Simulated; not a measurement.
Cell and atoms of molten C₅₂Si₆B₆: The frame is taken from the liquid, at a set temperature of 3600 K (mean kinetic temperature of the stretch 3672 K), run with the CHGNet potential and a short-range wall. The volume is set by the preparation, not predicted. It is a model cell: composition and starting density were chosen by hand, and all elements were melted together. Levels lie close to the Fermi energy in this frame, and no moments were tried. The stretch lasted under a few ps.

```yaml
crystal:
  lattice:
    - [8.65157, 0.00000, 0.00000]
    - [0.00000, 8.65157, 0.00000]
    - [0.00000, 0.00000, 8.65157]
  atoms:
    - { symbol: C, position: [0.53948, 0.17689, 0.63538] }
    - { symbol: C, position: [0.92970, 0.62678, 0.63467] }
    - { symbol: C, position: [0.96626, 0.25659, 0.43292] }
    - { symbol: C, position: [0.39978, 0.80209, 0.90872] }
    - { symbol: C, position: [0.53427, 0.35585, 0.99023] }
    - { symbol: C, position: [0.96974, 0.20673, 0.15218] }
    - { symbol: C, position: [0.93410, 0.97676, 0.83542] }
    - { symbol: C, position: [0.92292, 0.63002, 0.36785] }
    - { symbol: C, position: [0.00377, 0.76058, 0.06138] }
    - { symbol: C, position: [0.40529, 0.13308, 0.70910] }
    - { symbol: C, position: [0.49152, 0.83840, 0.78305] }
    - { symbol: C, position: [0.77460, 0.31606, 0.65246] }
    - { symbol: C, position: [0.72610, 0.83807, 0.04673] }
    - { symbol: C, position: [0.91103, 0.75984, 0.41923] }
    - { symbol: C, position: [0.24326, 0.07784, 0.07711] }
    - { symbol: C, position: [0.50855, 0.52487, 0.03828] }
    - { symbol: C, position: [0.59237, 0.57291, 0.50440] }
    - { symbol: C, position: [0.85583, 0.78656, 0.13421] }
    - { symbol: C, position: [0.76114, 0.06314, 0.52556] }
    - { symbol: C, position: [0.60874, 0.50741, 0.37382] }
    - { symbol: C, position: [0.01530, 0.55489, 0.04843] }
    - { symbol: C, position: [0.53272, 0.02345, 0.11370] }
    - { symbol: C, position: [0.89438, 0.91718, 0.67516] }
    - { symbol: C, position: [0.03715, 0.84119, 0.90823] }
    - { symbol: C, position: [0.14080, 0.35263, 0.64920] }
    - { symbol: C, position: [0.26618, 0.02004, 0.35456] }
    - { symbol: C, position: [0.86671, 0.08756, 0.91039] }
    - { symbol: C, position: [0.79229, 0.22122, 0.51526] }
    - { symbol: C, position: [0.54568, 0.89682, 0.63327] }
    - { symbol: C, position: [0.72577, 0.13807, 0.98949] }
    - { symbol: C, position: [0.63383, 0.14617, 0.13413] }
    - { symbol: C, position: [0.28494, 0.54628, 0.85673] }
    - { symbol: C, position: [0.89289, 0.50240, 0.29482] }
    - { symbol: C, position: [0.08919, 0.25009, 0.55490] }
    - { symbol: C, position: [0.73811, 0.54104, 0.25817] }
    - { symbol: C, position: [0.33856, 0.51258, 0.46309] }
    - { symbol: C, position: [0.16878, 0.04878, 0.23954] }
    - { symbol: C, position: [0.39163, 0.12354, 0.05130] }
    - { symbol: C, position: [0.09173, 0.15471, 0.99656] }
    - { symbol: C, position: [0.55562, 0.77320, 0.50757] }
    - { symbol: C, position: [0.42310, 0.14187, 0.87479] }
    - { symbol: C, position: [0.64596, 0.28302, 0.72022] }
    - { symbol: C, position: [0.56973, 0.27491, 0.23044] }
    - { symbol: C, position: [0.63100, 0.03682, 0.58203] }
    - { symbol: C, position: [0.21377, 0.90972, 0.03515] }
    - { symbol: C, position: [0.01426, 0.14757, 0.28882] }
    - { symbol: C, position: [0.59549, 0.25340, 0.89528] }
    - { symbol: C, position: [0.65357, 0.35715, 0.36009] }
    - { symbol: C, position: [0.89571, 0.48435, 0.93972] }
    - { symbol: C, position: [0.42435, 0.27961, 0.12320] }
    - { symbol: C, position: [0.92230, 0.77229, 0.59065] }
    - { symbol: C, position: [0.40232, 0.58576, 0.94603] }
    - { symbol: Si, position: [0.46289, 0.49041, 0.62268] }
    - { symbol: Si, position: [0.18154, 0.08250, 0.57215] }
    - { symbol: Si, position: [0.72277, 0.60486, 0.06082] }
    - { symbol: Si, position: [0.43864, 0.92211, 0.30591] }
    - { symbol: Si, position: [0.16357, 0.58418, 0.46926] }
    - { symbol: Si, position: [0.72461, 0.84370, 0.41164] }
    - { symbol: B, position: [0.18900, 0.50045, 0.99967] }
    - { symbol: B, position: [0.01871, 0.38933, 0.88682] }
    - { symbol: B, position: [0.57534, 0.84335, 0.97807] }
    - { symbol: B, position: [0.22729, 0.41668, 0.76981] }
    - { symbol: B, position: [0.85859, 0.47872, 0.69788] }
    - { symbol: B, position: [0.89975, 0.22581, 0.99612] }
```

All values below come from PBE, scalar-relativistic without spin-orbit coupling (plane waves to 420 eV, PAW). Sampling: one k-point at (1/4, 1/4, 1/4); Fermi-Dirac width 0.1 eV; no spin polarisation. One k-point is coarse where levels lie close to the Fermi energy, as here: forces can move by some tenths of an eV/Å on a denser mesh.

### Question
What static pressure (without the ions' kinetic part) does the frame have on this sampling and cutoff?

### Answer
38.1 kbar

### Question
Give the DFT forces beside those of the CHGNet potential, and the mean absolute difference of the components.

### Answer

| atom | Fx | Fy | Fz | Fx CHGNet | Fy CHGNet | Fz CHGNet |
|---|---|---|---|---|---|---|
| C1 | 2.05 | -1.26 | -0.18 | 1.33 | -0.76 | 0.13 |
| C2 | -0.54 | -4.29 | 2.90 | -0.60 | -5.49 | 2.84 |
| C3 | -0.54 | -3.00 | 0.32 | -0.90 | -2.50 | 0.28 |
| C4 | 2.41 | -1.49 | 0.94 | 1.64 | -0.78 | 0.73 |
| C5 | -5.15 | 5.13 | 6.77 | -5.13 | 4.42 | 6.11 |
| C6 | 2.02 | -0.86 | -1.73 | 1.98 | -1.13 | -1.35 |
| C7 | 1.87 | -8.04 | -5.41 | 1.57 | -6.17 | -4.12 |
| C8 | 4.56 | -7.94 | -3.04 | 2.60 | -5.62 | -2.43 |
| C9 | -0.32 | -0.33 | -2.33 | -1.51 | -2.55 | -2.15 |
| C10 | -3.67 | -0.75 | 3.81 | -2.79 | -0.02 | 2.96 |
| C11 | 0.48 | 1.54 | -0.46 | 0.93 | 0.83 | 0.55 |
| C12 | 4.95 | 3.28 | -1.41 | 3.88 | 3.06 | -1.16 |
| C13 | 1.96 | -2.34 | 0.79 | 2.36 | -3.41 | 1.10 |
| C14 | -0.61 | 8.93 | 4.69 | -0.17 | 6.99 | 3.55 |
| C15 | -9.09 | -3.58 | 0.34 | -8.75 | -3.63 | -0.34 |
| C16 | 4.61 | -1.29 | -2.62 | 3.87 | -2.39 | -1.72 |
| C17 | 0.12 | 9.08 | 2.52 | 0.41 | 9.48 | 3.31 |
| C18 | -2.48 | 0.74 | -3.19 | -1.42 | 1.59 | -2.10 |
| C19 | 6.87 | -2.42 | -2.95 | 6.13 | -2.39 | -2.35 |
| C20 | 3.77 | -0.88 | -3.93 | 2.23 | -0.72 | -4.67 |
| C21 | 2.21 | 1.05 | -0.35 | 1.48 | 1.50 | -0.90 |
| C22 | -3.01 | -2.96 | 0.33 | -3.73 | -2.71 | 0.96 |
| C23 | 0.95 | 0.43 | 0.73 | 0.86 | 0.48 | 0.71 |
| C24 | 1.70 | 2.45 | 3.18 | 2.28 | 1.98 | 4.01 |
| C25 | 0.23 | 2.38 | 1.19 | 0.11 | 2.01 | 0.98 |
| C26 | -0.14 | -0.40 | 4.11 | -0.40 | 0.25 | 3.15 |
| C27 | -5.28 | 0.97 | 1.57 | -3.37 | 0.28 | 0.18 |
| C28 | 5.61 | 3.90 | -3.66 | 5.63 | 3.24 | -3.28 |
| C29 | -0.34 | -3.53 | 0.54 | -0.21 | -3.84 | -0.07 |
| C30 | -0.71 | 2.29 | -1.23 | -1.17 | 3.79 | -1.48 |
| C31 | 2.91 | -1.44 | 1.47 | 3.67 | -2.18 | 1.95 |
| C32 | -1.47 | -0.65 | 0.88 | -1.24 | -1.29 | -0.06 |
| C33 | 0.51 | -0.74 | -1.07 | -0.12 | -0.90 | -1.33 |
| C34 | -4.01 | 1.47 | -3.88 | -3.50 | 0.91 | -3.40 |
| C35 | -0.58 | -2.14 | -0.30 | -0.19 | -1.39 | 0.22 |
| C36 | 1.81 | -1.81 | 0.36 | 1.22 | -1.32 | -0.39 |
| C37 | -1.20 | 3.67 | 1.78 | -1.41 | 2.67 | 1.26 |
| C38 | 2.81 | 1.30 | -2.53 | 3.30 | 1.13 | -2.58 |
| C39 | -0.45 | 2.41 | 2.26 | 0.30 | 1.99 | 2.88 |
| C40 | 1.01 | -0.85 | 0.33 | 1.28 | -2.13 | -0.11 |
| C41 | 2.63 | 1.94 | -1.28 | 2.65 | 1.72 | -1.51 |
| C42 | -7.18 | -2.02 | 3.98 | -5.72 | -1.53 | 3.13 |
| C43 | 2.01 | -0.66 | 0.15 | 0.91 | -1.59 | 0.45 |
| C44 | -11.37 | 0.92 | 5.66 | -9.73 | -0.06 | 4.45 |
| C45 | -1.37 | -2.84 | -3.09 | -0.49 | -0.69 | -3.57 |
| C46 | 1.06 | 1.25 | -1.00 | 0.53 | 1.38 | -0.50 |
| C47 | 1.19 | -2.90 | -5.01 | 1.03 | -3.82 | -4.09 |
| C48 | -3.47 | -5.03 | -4.31 | -2.87 | -3.92 | -3.06 |
| C49 | -3.17 | 3.45 | 2.18 | -3.32 | 2.31 | 1.10 |
| C50 | 2.60 | 1.97 | -1.39 | 3.85 | 2.11 | -1.19 |
| C51 | -0.27 | 4.32 | 0.97 | 0.33 | 3.98 | 0.93 |
| C52 | 0.66 | 4.39 | 0.14 | 0.58 | 5.34 | 0.66 |
| Si53 | -2.81 | -2.71 | 3.31 | -2.68 | -2.18 | 2.88 |
| Si54 | 5.21 | -4.77 | -0.10 | 4.44 | -3.45 | -0.49 |
| Si55 | -1.54 | -1.01 | -1.16 | -0.28 | -0.09 | -0.84 |
| Si56 | 1.68 | -1.62 | -0.64 | 2.25 | -1.05 | -0.63 |
| Si57 | -3.34 | 0.90 | 0.55 | -2.67 | 0.66 | 0.93 |
| Si58 | 0.65 | 3.06 | -1.76 | -0.54 | 2.84 | -1.28 |
| B59 | -2.55 | -0.50 | -1.32 | -1.66 | 0.74 | -0.87 |
| B60 | 2.48 | -2.43 | -0.79 | 2.23 | -2.31 | -0.25 |
| B61 | -2.10 | 2.64 | 0.22 | -3.38 | 3.09 | -0.36 |
| B62 | -1.11 | 0.07 | 1.40 | -0.64 | -0.53 | 0.40 |
| B63 | 1.50 | 0.22 | -0.20 | 1.23 | 0.77 | 0.64 |
| B64 | 2.78 | 3.32 | 1.95 | 1.52 | 2.97 | 1.21 |
(forces in eV/Å)
Mean absolute difference 0.642 eV/Å against an r.m.s. DFT component of 3.03 eV/Å.
